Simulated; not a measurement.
Related cells compared by their Bader charge of O.

Cell A: BaO (rock salt, Fm-3m), 2 atoms in the cell, k-point mesh 10×10×10 on the run's own vectors.
```cif
data_BaO
_chemical_formula_sum 'Ba1 O1'
_space_group_name_H-M_alt 'P 1'
_space_group_IT_number 1
_cell_length_a 3.94168
_cell_length_b 3.94168
_cell_length_c 3.94168
_cell_angle_alpha 60.000
_cell_angle_beta 60.000
_cell_angle_gamma 60.000
loop_
_space_group_symop_operation_xyz
  'x, y, z'
loop_
_atom_site_label
_atom_site_type_symbol
_atom_site_fract_x
_atom_site_fract_y
_atom_site_fract_z
_atom_site_occupancy
Ba1 Ba 0.00000 0.00000 0.00000 1
O1 O 0.50000 0.50000 0.50000 1
```

Cell B: BaO2 (I4/mmm), 3 atoms in the cell, k-point mesh 10×10×10 on the run's own vectors.
```
CELL_PARAMETERS angstrom
      3.83601     0.00000     0.00000
      0.00000     3.83601     0.00000
     -1.91801    -1.91801     3.46146
ATOMIC_POSITIONS crystal
  Ba 0.00000 0.00000 0.00000
  O  0.39232 0.39232 0.78463
  O  0.60768 0.60768 0.21537
```

All numbers come from an electronic-structure code, plane waves with PAW, its PAW set soft_1, cutoff 420 eV. The structures are at rest with PBE; other levels are single points on them. HSE06 runs on coarser k-point meshes. Neutral cells; Fermi-Dirac smearing of at most 0.05 eV in the solids, energies taken to zero width. The lattices are those relaxed with PBE, so at other levels the solids can be strained, which adds to the spread. The runs are scalar-relativistic, without spin-orbit coupling. A dispersion term ran beside these levels; it doesn't touch the electrons. Electrons of density maxima off the nuclei are shared among the atoms. Mean over the atoms, with the range where they differ; positive means electrons lost.

### Question
What does HSE06 give for the Bader charge of O of each cell (e)?

### Answer
```
cell  HSE06
----  -----
A     -1.51
B     -0.82
```

With HSE06 the value of B exceeds that of A by 0.69 e.

### Question
Does the picture change with the functional?

### Answer
```tsv
system	PBE
A	-1.44
B	-0.79
```

With PBE the value of B exceeds that of A by 0.65 e.
